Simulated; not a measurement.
Subject: the strain energy of ZnO, cell A over cell B. The value is E(A) − E(B), in meV per atom.

A: ZnO (wurtzite, P6₃mc), 4 atoms in the cell, strained: lattice held at the given values, k-point mesh 11×11×6 on the run's own vectors.
```xyz
4
Lattice="3.1079 0.0000 0.0000 -1.5539 2.6915 0.0000 0.0000 0.0000 5.3265" Properties=species:S:1:pos:R:3 pbc="T T T"
Zn     1.5539     0.8972     2.7109
Zn     0.0000     1.7943     0.0477
O      1.5539     0.8972     4.6413
O      0.0000     1.7943     1.9780
```

B: ZnO (wurtzite, P6₃mc), 4 atoms in the cell, strained: lattice held at the given values, k-point mesh 11×11×6 on the run's own vectors.
```
ZnO
1.0
    3.23735     0.00000     0.00000
   -1.61867     2.80363     0.00000
    0.00000     0.00000     5.22206
Zn O
2 2
Direct
  0.66667   0.33333   0.50059
  0.33333   0.66667   0.00059
  0.66667   0.33333   0.87972
  0.33333   0.66667   0.37972
```

All numbers come from an electronic-structure code, plane waves with PAW, the program's default PAW set, cutoff 420 eV, 500 eV for r2SCAN. The structures are at rest with PBE, within the held lattices; other levels are single points on them. HSE06 runs on coarser k-point meshes, mended by the PBE difference between the two meshes. Neutral cells; Fermi-Dirac smearing of at most 0.05 eV in the solids, energies taken to zero width. The lattices are those relaxed with PBE or held as stated, so at other levels the solids can be strained, which adds to the spread. A dispersion term (D3(BJ), or D4 for r2SCAN) was computed beside these levels and is taken off wherever the name lacks it. No zero-point or thermal terms.

**Question.** Give the value at the level HSE06.

**Answer.** 39 meV/atom for A less B, so ZnO (wurtzite, P6₃mc) (B) lies lower.

**Question.** List the value at the remaining levels and say how far they part.

**Answer.** 
| Method | value (meV/atom) | less HSE06 |
|---|---|---|
| PBE | 55 | 16 |
| r2SCAN | 29 | -10 |

The levels span 26 meV/atom, from r2SCAN (29) to PBE (55).
